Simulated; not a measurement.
```yaml
crystal:
  lattice:
    - [3.12506, 0.00000, 0.00000]
    - [0.00000, 3.12506, 0.00000]
    - [0.00000, 0.00000, 30.96102]
  atoms:
    - { symbol: Ga, position: [0.00000, 0.00000, 0.00307] }
    - { symbol: N, position: [0.50000, 0.50000, 0.99985] }
    - { symbol: Ga, position: [0.50000, 0.50000, 0.06878] }
    - { symbol: N, position: [0.00000, 0.00000, 0.06918] }
    - { symbol: Ga, position: [0.00000, 0.00000, 0.13652] }
    - { symbol: N, position: [0.50000, 0.50000, 0.13613] }
    - { symbol: Ga, position: [0.50000, 0.50000, 0.20224] }
    - { symbol: N, position: [0.00000, 0.00000, 0.20546] }
    - { symbol: Ta, position: [0.00000, 0.00000, 0.27871] }
    - { symbol: N, position: [0.50000, 0.50000, 0.27007] }
    - { symbol: Ta, position: [0.50000, 0.50000, 0.34348] }
    - { symbol: N, position: [0.00000, 0.00000, 0.35280] }
    - { symbol: Ta, position: [0.00000, 0.00000, 0.42492] }
    - { symbol: N, position: [0.50000, 0.50000, 0.41580] }
    - { symbol: Ta, position: [0.50000, 0.50000, 0.48914] }
    - { symbol: N, position: [0.00000, 0.00000, 0.49847] }
    - { symbol: Ta, position: [0.00000, 0.00000, 0.57055] }
    - { symbol: N, position: [0.50000, 0.50000, 0.56134] }
    - { symbol: Ta, position: [0.50000, 0.50000, 0.63476] }
    - { symbol: N, position: [0.00000, 0.00000, 0.64397] }
    - { symbol: Ta, position: [0.00000, 0.00000, 0.71616] }
    - { symbol: N, position: [0.50000, 0.50000, 0.70683] }
    - { symbol: Ta, position: [0.50000, 0.50000, 0.78038] }
    - { symbol: N, position: [0.00000, 0.00000, 0.78951] }
    - { symbol: Ta, position: [0.00000, 0.00000, 0.86183] }
    - { symbol: N, position: [0.50000, 0.50000, 0.85250] }
    - { symbol: Ta, position: [0.50000, 0.50000, 0.92659] }
    - { symbol: N, position: [0.00000, 0.00000, 0.93524] }
```

Computed with PBE (plane waves to 420 eV, PAW). Scalar-relativistic, without spin–orbit coupling; the runs are not spin-polarised. Its k-point mesh 12×12×2, Fermi–Dirac width 0.05 eV.

Question: This cell holds two materials in layers. Name them, and give its main results.

Answer: A (001) superlattice of 4 layers of GaN and 10 of TaN (both in the rock salt type), in-plane lattice that of TaN; the cell holds Ga4N14Ta10 (GaN and TaN held in this type, which need not be the stable form).
```
Quantity                                                                                                                                                                             Result
----------------------------------------------------------------------  -------------------------------------------------------------------------------------------------------------------
strain of bulk GaN held on this lattice, in plane and along the normal                                                                                                +3.54 %, then -3.17 %
band offsets                                                            not given, since the middle of a layer isn't like its bulk (the averaged potential bends, or planes rumple or pair)
```
